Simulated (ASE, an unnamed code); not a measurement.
A thermal frame of Li3OCl (antiperovskite; a metastable compound), cell Li24Cl8O8, started from the crystal [in the CHGNet run: it stayed crystalline; mean temperature 492 K (target 500 K); density 1.89 g/cm³, volume +6 % from the start crystal's], from MD with the machine-learned potential CHGNet 0.3.0 in ASE at 500 K. All values below come from PBE (plane waves, PAW; the unnamed code).

```
Quantity                                           Value
-----------------  -------------------------------------
plane-wave cutoff                                 420 eV
k-points                                          Γ only
Fermi-Dirac width                               0.043 eV
spin               not polarised; no spin-orbit coupling
```

A check of the k-sampling: on the last frame of the same run a denser mesh moved the PBE forces by 0.027 eV/Å rms, the static pressure by -0.60 GPa and the free energy by -21 meV/atom. CHGNet's forces on these frames are only 0.84 times the DFT ones, so the atoms are displaced more than DFT's own dynamics would at this temperature.

```
CELL_PARAMETERS angstrom
      7.97951     0.00000     0.00000
      0.00000     7.97951     0.00000
      0.00000     0.00000     7.97951
ATOMIC_POSITIONS crystal
  O  0.23281 0.23990 0.27651
  Cl 0.98617 0.98600 0.01301
  Li 0.22074 0.21465 0.01594
  Li 0.27133 0.98691 0.24057
  Li 0.96715 0.20903 0.24720
  O  0.20951 0.22681 0.76842
  Cl 0.95031 0.98186 0.46935
  Li 0.18921 0.19378 0.51536
  Li 0.27669 0.95721 0.74177
  Li 0.95519 0.16247 0.78086
  O  0.21845 0.71334 0.25973
  Cl 0.96927 0.45536 0.97294
  Li 0.17647 0.74797 0.97970
  Li 0.19801 0.47311 0.27150
  Li 0.97901 0.76732 0.26693
  O  0.18969 0.73990 0.73316
  Cl 0.96907 0.46362 0.49155
  Li 0.17778 0.68178 0.51359
  Li 0.18267 0.45553 0.75846
  Li 0.93429 0.71038 0.71202
  O  0.72936 0.24355 0.22847
  Cl 0.46539 0.01479 0.99556
  Li 0.71362 0.24544 0.99574
  Li 0.70812 0.01284 0.20238
  Li 0.47203 0.25247 0.27957
  O  0.71972 0.24316 0.75599
  Cl 0.46597 0.93571 0.49837
  Li 0.74083 0.24461 0.51007
  Li 0.66055 0.99426 0.71449
  Li 0.44547 0.25861 0.78166
  O  0.71488 0.74475 0.21590
  Cl 0.47652 0.49541 0.97141
  Li 0.72976 0.74539 0.95723
  Li 0.71864 0.50455 0.19243
  Li 0.45480 0.68719 0.22659
  O  0.70112 0.75388 0.74005
  Cl 0.46694 0.47724 0.51343
  Li 0.68742 0.73847 0.43202
  Li 0.72283 0.49267 0.75123
  Li 0.44974 0.71489 0.70542
```

Question: Give the forces on all atoms (eV/Å).

Answer: 
```tsv
atom	Fx Fy Fz
O1	-0.159 -0.794 -0.660
Cl2	0.010 -0.145 0.291
Li3	-0.151 0.201 -0.108
Li4	-0.373 -0.299 0.406
Li5	0.152 0.190 0.039
O6	0.249 -0.862 -0.724
Cl7	-0.025 0.235 0.303
Li8	0.112 0.386 0.025
Li9	-0.741 0.565 0.082
Li10	0.252 0.594 -0.157
O11	-0.242 0.330 -0.457
Cl12	-0.135 0.601 0.274
Li13	0.066 -0.424 0.107
Li14	-0.019 0.058 -0.161
Li15	-0.102 -0.131 -0.452
O16	0.258 -0.522 0.634
Cl17	-0.165 0.409 0.209
Li18	0.529 0.471 -0.685
Li19	-0.073 0.271 0.052
Li20	0.409 0.632 -0.013
O21	-0.782 0.222 0.634
Cl22	-0.132 -0.219 0.049
Li23	0.021 0.185 -0.369
Li24	0.097 -0.755 0.221
Li25	0.144 0.193 -0.069
O26	-0.333 -0.893 -0.562
Cl27	-0.216 0.702 -0.231
Li28	0.007 0.208 -0.129
Li29	0.428 -0.125 0.264
Li30	0.378 0.088 -0.242
O31	-0.065 -0.424 -0.554
Cl32	-0.062 0.040 0.305
Li33	-0.248 0.251 1.193
Li34	0.466 -0.397 0.089
Li35	-0.177 0.361 -0.094
O36	0.426 -0.618 -0.615
Cl37	0.208 0.047 -0.211
Li38	0.059 0.168 1.178
Li39	-0.367 -0.388 -0.107
Li40	0.299 -0.413 0.241
```
